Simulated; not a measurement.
A 82-atom cell of In vacancy + 3 H in bixbyite In2O3, charge 0, off equilibrium (a step of a relaxation). Level of theory: PBE, PAW (plane waves to 420 eV). 2×2×2 Γ-centred k-points, no spin polarisation. The relaxation began from host sites, with small random moves. Other starts of this defect can end lower.

```
82
Lattice="10.290 0.000 0.000 0.000 10.290 0.000 0.000 0.000 10.290" Properties=species:S:1:pos:R:3 pbc="T T T"
In     0.058     2.570     4.811
In     0.029     2.617     9.913
In    -0.001     7.726     0.345
In    -0.005     7.723     5.489
In     0.351     0.000     7.709
In     0.327     5.090     2.559
In     2.624     0.374     5.162
In     2.574     2.564     7.715
In     2.529     4.778     0.037
In     2.513     5.486     5.139
In     2.577     7.721     2.579
In     2.566     7.711     7.720
In     2.613     9.898    -0.009
In     4.851    -0.025     2.578
In     4.791     5.148     7.711
In     5.153     2.621     0.382
In     5.175     2.544     5.450
In     5.143     7.722     4.789
In     5.136     7.720     9.943
In     5.490     0.007     7.722
In     5.541     5.109     2.566
In     7.711     0.354    -0.003
In     7.725     2.577     2.574
In     7.713     2.564     7.716
In     7.710     4.798     5.149
In     7.720     5.489    -0.008
In     7.721     7.709     2.573
In     7.713     7.710     7.720
In     7.710     9.945     5.150
In     9.927    -0.025     2.520
In     9.939     5.138     7.723
O      1.137     1.598     6.353
O      1.184     3.540     1.179
O      1.134     6.726     3.937
O      1.133     8.708     9.079
O      1.212     1.117     3.612
O      1.203     4.016     8.698
O      1.218     6.277     6.735
O      1.217     9.150     1.588
O      1.597     1.211     9.160
O      1.545     3.924     3.972
O      1.586     6.348     1.130
O      1.591     9.088     6.275
O      3.558     1.237     1.081
O      3.558     3.931     6.272
O      3.558     6.358     9.163
O      3.548     9.085     4.009
O      3.940     1.128     6.736
O      3.898     4.019     1.544
O      3.936     6.274     3.548
O      3.929     9.149     8.696
O      4.032     1.645     3.928
O      4.009     3.548     9.075
O      4.011     6.729     6.362
O      4.019     8.702     1.208
O      6.285     1.583     9.080
O      6.281     3.562     3.930
O      6.277     6.727     1.213
O      6.278     8.691     6.355
O      6.346     1.132     1.591
O      6.357     4.002     6.731
O      6.347     6.278     8.695
O      6.362     9.152     3.550
O      6.731     1.213     6.287
O      6.730     3.942     1.134
O      6.731     6.352     4.002
O      6.726     9.079     9.152
O      8.703     1.216     4.004
O      8.697     3.943     9.152
O      8.708     6.353     6.277
O      8.701     9.081     1.126
O      9.078     1.127     8.704
O      9.074     4.004     3.558
O      9.074     6.283     1.595
O      9.078     9.147     6.739
O      9.153     1.599     1.212
O      9.151     3.558     6.347
O      9.147     6.739     9.077
O      9.147     8.695     3.935
H      1.810     3.101     1.771
H      1.784     1.810     3.084
H      2.067     3.324     3.330
```

### Question
Which atoms (counted from 1) feel the largest forces, and how much energy is released by the end of this relaxation?

### Answer

```tsv
atom	Fx	Fy	Fz	size (eV/Å)
H81	-0.61	-2.73	0.76	2.90
In9	2.52	0.70	-0.87	2.75
O36	0.81	1.76	-1.49	2.45
In1	-2.16	-0.31	0.95	2.38
H82	0.43	1.49	1.73	2.33
In14	-1.55	1.62	-0.42	2.28
```
Relaxation lowers the energy by 2.38 eV.
